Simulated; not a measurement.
## Al2Cu: response to strain

Consider Al2Cu (space group I4/mcm, No. 140; a = 6.0596 Å, c = 4.8745 Å). Axes: x, y, z lie along a, b, c of the conventional cell.

Strains are applied to the cell and any free atomic positions relax; under biaxial strain the out-of-plane vector relaxes too; under stress the whole cell relaxes.

Level of theory: PBE, PAW, 420 eV (no spin-orbit coupling).

Notes on the quantities. pressure: mean of the normal stresses, compression positive; energy relative to the base: free energy F.

| variant | pressure | shortest interatomic distance | energy relative to the base |
|---|---|---|---|
| base | 0.0 GPa | 4.606 bohr | 0 meV/atom |
| biaxial strain +0.92 %, plane normal [001], relaxed out of plane | -1.1 GPa | 4.571 bohr | +1.6 meV/atom |
| biaxial strain +0.96 %, plane normal [001], relaxed out of plane | -1.1 GPa | 4.569 bohr | +1.7 meV/atom |
| biaxial strain +4.52 %, plane normal [001], relaxed out of plane | -5.5 GPa | 4.504 bohr | +35 meV/atom |
| isotropic strain −3.49 % | 13.5 GPa | 4.445 bohr | +58 meV/atom |
| isotropic strain +4.43 % | -9.6 GPa | 4.810 bohr | +70 meV/atom |
| uniaxial strain ε_yy = −3.63 % | 4.1 GPa | 4.606 bohr | +11 meV/atom |
| uniaxial strain ε_zz = +1.12 % | -1.0 GPa | 4.657 bohr | +1.0 meV/atom |
| tensor shear ε_xy = −2.75 % | 0.2 GPa | 4.606 bohr | +5.9 meV/atom |
| uniaxial stress, 1 GPa tension along x | – | 4.599 bohr | +0.4 meV/atom |

A biaxial case was relaxed in a doubled cell and then solved in the primitive one. Without a gap, meshes like the base's 12×12×12 leave anisotropic stresses uncertain by several tenths of a GPa, and small strain energies with them. Stability under load was not tested beyond the relaxation. The final runs are not spin-polarised.
